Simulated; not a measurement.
Relaxed 32-atom cells of Zn(S,Se) in the zinc blende type, of low symmetry and near-random order, with the end members in the same type and cell. Here −b is the interaction parameter Ω of a regular solution. Left out are ordered and sheared cells and those that changed their type; one cell stands for each fraction.

These are PBE (plane waves to 420 eV, PAW) values and carry that method's errors. Scalar-relativistic, without spin–orbit coupling; PBE gaps are too small against experiment.

| cell | fraction of Se | mixing enthalpy (meV a mixed site) |
|---|---|---|
| ZnS | 0 | 0 |
| Zn4S3Se | 0.2500 | 12 |
| Zn8S5Se3 | 0.3750 | 16 |
| Zn2SSe | 0.5000 | withheld |
| Zn4SSe3 | 0.7500 | 11 |
| ZnSe | 1 | 0 |

Q: Fit y = y0 + (y1 − y0) x − b x (1 − x), with y0 and y1 the end rows to the rows shown by least squares, with x the second column and y the third, and predict the withheld row.

A: The fit gives b = -64, with a root-mean-square miss of 0.6 on the rows shown. At x = 0.5000 it predicts 16; the run gives 16, a miss of 0.
